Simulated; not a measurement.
This concerns the formation energy of the neutral 2 Sb_Si in Si (diamond, Fd-3m). Reaction: 46 Si (diamond) + 2 Sb (R-3m) → cell A.

Cell A: a supercell of 48 sites of Si (diamond, Fd-3m) with two times Sb on a Si site (4 Si at 2.54 Å); the closest two of these centres are 3.8 Å apart, and with their periodic images they fill a whole (001) plane, so this is a continuous sheet of Sb in Si, not an isolated pair; atoms over 4.5 Å from these centres sit 0.11 Å off their sites on average, so the host itself has distorted; spin state with PBE: run without spin, k-point mesh 4×4×1.
```yaml
crystal:
  lattice:
    - [5.42105, 0.00000, 0.00000]
    - [0.00000, 5.42105, 0.00000]
    - [0.00000, 0.00000, 32.52628]
  atoms:
    - { symbol: Si, position: [0.00000, 0.00000, 0.00000] }
    - { symbol: Si, position: [0.25000, 0.25000, 0.04102] }
    - { symbol: Si, position: [0.00000, 0.50000, 0.08203] }
    - { symbol: Si, position: [0.25000, 0.75000, 0.12304] }
    - { symbol: Si, position: [0.50000, 0.00000, 0.08203] }
    - { symbol: Si, position: [0.75000, 0.25000, 0.12304] }
    - { symbol: Si, position: [0.50000, 0.50000, 0.00000] }
    - { symbol: Si, position: [0.75000, 0.75000, 0.04102] }
    - { symbol: Si, position: [0.00000, 0.00000, 0.16405] }
    - { symbol: Si, position: [0.25000, 0.25000, 0.20503] }
    - { symbol: Si, position: [0.00000, 0.50000, 0.24597] }
    - { symbol: Si, position: [0.25000, 0.75000, 0.28688] }
    - { symbol: Si, position: [0.50000, 0.00000, 0.24597] }
    - { symbol: Si, position: [0.75000, 0.25000, 0.28688] }
    - { symbol: Si, position: [0.50000, 0.50000, 0.16405] }
    - { symbol: Si, position: [0.75000, 0.75000, 0.20503] }
    - { symbol: Si, position: [0.00000, 0.00000, 0.32766] }
    - { symbol: Si, position: [0.25000, 0.25000, 0.36851] }
    - { symbol: Si, position: [0.00000, 0.50000, 0.40923] }
    - { symbol: Si, position: [0.25000, 0.75000, 0.44854] }
    - { symbol: Si, position: [0.50000, 0.00000, 0.40923] }
    - { symbol: Si, position: [0.75000, 0.25000, 0.44854] }
    - { symbol: Si, position: [0.50000, 0.50000, 0.32766] }
    - { symbol: Si, position: [0.75000, 0.75000, 0.36851] }
    - { symbol: Sb, position: [0.00000, 0.00000, 0.50000] }
    - { symbol: Si, position: [0.25000, 0.25000, 0.55146] }
    - { symbol: Si, position: [0.00000, 0.50000, 0.59077] }
    - { symbol: Si, position: [0.25000, 0.75000, 0.63149] }
    - { symbol: Si, position: [0.50000, 0.00000, 0.59077] }
    - { symbol: Si, position: [0.75000, 0.25000, 0.63149] }
    - { symbol: Sb, position: [0.50000, 0.50000, 0.50000] }
    - { symbol: Si, position: [0.75000, 0.75000, 0.55146] }
    - { symbol: Si, position: [0.00000, 0.00000, 0.67234] }
    - { symbol: Si, position: [0.25000, 0.25000, 0.71312] }
    - { symbol: Si, position: [0.00000, 0.50000, 0.75403] }
    - { symbol: Si, position: [0.25000, 0.75000, 0.79497] }
    - { symbol: Si, position: [0.50000, 0.00000, 0.75403] }
    - { symbol: Si, position: [0.75000, 0.25000, 0.79497] }
    - { symbol: Si, position: [0.50000, 0.50000, 0.67234] }
    - { symbol: Si, position: [0.75000, 0.75000, 0.71312] }
    - { symbol: Si, position: [0.00000, 0.00000, 0.83595] }
    - { symbol: Si, position: [0.25000, 0.25000, 0.87696] }
    - { symbol: Si, position: [0.00000, 0.50000, 0.91797] }
    - { symbol: Si, position: [0.25000, 0.75000, 0.95898] }
    - { symbol: Si, position: [0.50000, 0.00000, 0.91797] }
    - { symbol: Si, position: [0.75000, 0.25000, 0.95898] }
    - { symbol: Si, position: [0.50000, 0.50000, 0.83595] }
    - { symbol: Si, position: [0.75000, 0.75000, 0.87696] }
```

Reference: Si (diamond, Fd-3m), 48 atoms in the cell, the relaxed perfect crystal repeated, atoms not moved again, k-point mesh 4×4×1 on the run's own vectors.

Reference: Sb (R-3m), 2 atoms in the cell, k-point mesh 10×10×10 on the run's own vectors. Conventional cell: a = b = 4.324 Å, c = 11.050 Å, α = β = 90.00°, γ = 120.00°.

Plane-wave PAW calculations with the program, its PAW set soft_1, cutoff 420 eV, 500 eV for r2SCAN. The structures are at rest with PBE+D3(BJ), within the held lattices; other levels are single points on them. Neutral cells; Fermi-Dirac smearing of at most 0.05 eV in the solids, energies taken to zero width. The lattices are those relaxed with PBE+D3(BJ), so at other levels the solids can be strained, which adds to the spread. Larger cells are relaxed from a start prepared with the learned potential CHGNet, on a coarser mesh till forces fall under 0.03 eV/Å, which some starts already meet. A dispersion term (D3(BJ), or D4 for r2SCAN) was computed beside these levels and is taken off wherever the name lacks it. Space groups of crystals are read within 0.01 Å. Static lattices, no vibrational contributions. No structure search was made; lower ones may exist. Spin-orbit coupling is left out. Values are for these cell sizes. Run without spin, A must be metallic, since the smallest repeating cell of the Sb sheet holds an odd number of electrons. Mesh and cell size may move defect energies by 0.1 eV or more. The host distorts throughout a defect's cell, so the value holds the energy of that distortion too.

Q: What is the computed value (r2SCAN)?

A: 2.96 eV, for 46 Si (diamond) + 2 Sb (R-3m) → cell A.

Q: What do the other levels give, and how wide is the spread?

A: 
| Functional | value (eV) | less r2SCAN |
|---|---|---|
| PBE | 2.97 | 0.01 |
| r2SCAN+D4 | 2.85 | -0.11 |

The levels shown run from r2SCAN+D4 (2.85 eV) to PBE (2.97 eV).
